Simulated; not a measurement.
The reference is AlP in the zinc blende structure (space group F-43m, No. 216; a = 5.508 Å). Axes: x, y, z lie along the cube axes.

Computed with PBE, no SOC.

Strains are applied to the cell and any free atomic positions relax; under biaxial strain the out-of-plane vector relaxes too.

One change was made to it. Results:

The valence-band top at Γ (three highest levels, from the VBM) goes from 0.00, 0.00, 0.00 eV to 0.00, -0.06, -0.11 eV; the energy grows by 0.8 meV/atom.

Task: Which of these changes matches the shifts?
A) biaxial strain −3.22 %, plane normal [110], relaxed out of plane
B) tensor shear ε_yz = −0.69 %
C) strain tensor (xx, yy, zz, yz, xz, xy) = (+0.90, −1.13, −1.12, −1.46, +0.81, +0.42) %

Result: B, tensor shear ε_yz = −0.69 %. For comparison, the valence-band top at Γ in the other runs: biaxial strain −3.22 %, plane normal [110], relaxed out of plane gives 0.00, -0.14, -0.46 eV; strain tensor (xx, yy, zz, yz, xz, xy) = (+0.90, −1.13, −1.12, −1.46, +0.81, +0.42) % gives 0.00, -0.25, -0.29 eV.

The levels and masses belong to the bands next to the band gap. Whether these cells are dynamically stable was not tested.
